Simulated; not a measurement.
Worked example: relaxation of the atoms of HfTc (CsCl type, Pm-3m, lowered to P4mm by the displaced atom; 2 atoms in the cell).

Computed with LDA (PW92), default PAW files made with PBE (plane waves).

The change in words: one atom moved by 0.15 angstrom; relax: default → atoms; relax.f_tol: default → 0.02 eV/Å. Reference geometry:
```
CELL_PARAMETERS angstrom
      3.23113     0.00000     0.00000
      0.00000     3.23113     0.00000
      0.00000     0.00000     3.23113
ATOMIC_POSITIONS crystal
  Hf 0.00000 0.00000 0.00000
  Tc 0.50000 0.50000 0.50000
```

Reference input (self-consistent single point, DFT, LDA (PW92), plane waves, default PAW files made with PBE): basis.ecutwfc = 500 eV; kpoints.mp_grid.grid = 10 10 10; hamiltonian.xc = lda; hamiltonian.pseudopotentials = {kind: paw} (the program's default PAW files); scf.occupations.method = gaussian; scf.occupations.width = 0.1 eV. This run's input differs from it in these lines:

```diff
@@ -6,3 +6,3 @@
   atoms:
-    - { symbol: Hf, position: [0.000000, 0.000000, 0.000000] }
+    - { symbol: Hf, position: [0.000000, 0.000000, 0.046423] }
     - { symbol: Tc, position: [0.500000, 0.500000, 0.500000] }
@@ -17,2 +17,4 @@
   occupations: { method: gaussian, width: 0.1 }
+relax:
+  f_tol: 0.02
 output:
```

Output (repeated stretches shortened):

```
   [... SCF lines of the steps left out ...]
relax step   1: F+E_penalty+E_count = -20758.95489858 eV  Δ(F+E_penalty+E_count) = +0.000e0 eV  max|allowed force component| = 1.175e0 eV/Å  Δτ_max = 0.0000 Å  (8 SCF iters, dr2 threshold 1.00e-5 eV, accepted)
relax step   2: F+E_penalty+E_count = -20758.98467726 eV  Δ(F+E_penalty+E_count) = -2.978e-2 eV  max|allowed force component| = 9.633e-1 eV/Å  Δτ_max = 0.1361 Å  (6 SCF iters, dr2 threshold 8.63e-5 eV, accepted)
relax step   3: F+E_penalty+E_count = -20759.04374678 eV  Δ(F+E_penalty+E_count) = -5.907e-2 eV  max|allowed force component| = 1.786e-2 eV/Å  Δτ_max = 0.0600 Å  (6 SCF iters, dr2 threshold 5.80e-5 eV, accepted)
relax step   4: F+E_penalty+E_count = -20759.04374716 eV  Δ(F+E_penalty+E_count) = -3.855e-7 eV  max|allowed force component| = 1.765e-2 eV/Å  Δτ_max = 0.0000 Å  (6 SCF iters, accepted)
the relaxation is at rest under the 8 symmetry operations that the run kept from its start: a minimum is not shown …
Free energy (F): -20759.043747 eV
Internal energy: -20759.032818 eV  (E = F + TS)
E sigma→0 (E₀):  -20759.038283 eV
Entropy (-TS):   -0.010929 eV (-5.465 meV/atom)
Fermi energy:    21.930304 eV
--- Forces (eV/Å), atoms counted from 1 ---
  atom   1  Hf    -0.00000000     0.00000000     0.01765055
  atom   2  Tc    -0.00000000     0.00000000    -0.01764777
--- Stress (GPa, compression-positive) ---
       -5.866705       0.000000      -0.000000
        0.000000      -5.866705       0.000000
       -0.000000       0.000000      -5.867093
  P = ⅓ Tr σ = -5.8668 GPa (-58.668 kbar)
   [... lines left out ...]
--- Relaxed structure (4 steps of the walk, 4 accepted, 0 SCFs on fresh bases) ---
  F+E_penalty+E_count = -20759.04374716 eV   max|allowed force component| = 1.765e-2 eV/Å
  atoms:
    - { symbol: Hf, position: [-4.291589234979835e-33, 0.0, 0.022874753597392605] }
    - { symbol: Tc, position: [0.5000000000000001, 0.5000000000000001, 0.5235482464026074] }
```

The run converged.  The full log also holds: “iter 5 did not close the SCF: its close was put off for the readings that it lacked (scf_convergence_deferred on its scf_iter line)”. The full log also holds: “iter 3 did not close the SCF: its close was put off for the readings that it lacked (scf_convergence_deferred on its scf_iter line)”.

Summary of the result:
* **Free energy E − TS (on the zero of these files)**: -20759.0437 eV
* **Fermi level (on the code's own zero)**: 21.93 eV
* **Pressure**: -5.87 GPa
* **Largest force (vector length)**: 0.018 eV/Å
* **Relaxation steps**: 4

The starting cell comes from a database of computed structures (which also holds hypothetical and non-ambient phases and stackings), without a prior relaxation at this level. Its lattice was rescaled by up to half a per cent. For this run, on top of that: one atom moved by 0.15 angstrom. Spin polarisation is off. The relaxation keeps the symmetry of its start, so its end need not be a minimum. The program's pressure includes its estimate of the finite-basis (Pulay) stress.

Cost on one core of a shared machine: roughly 40 s.

Keys are those of the program.
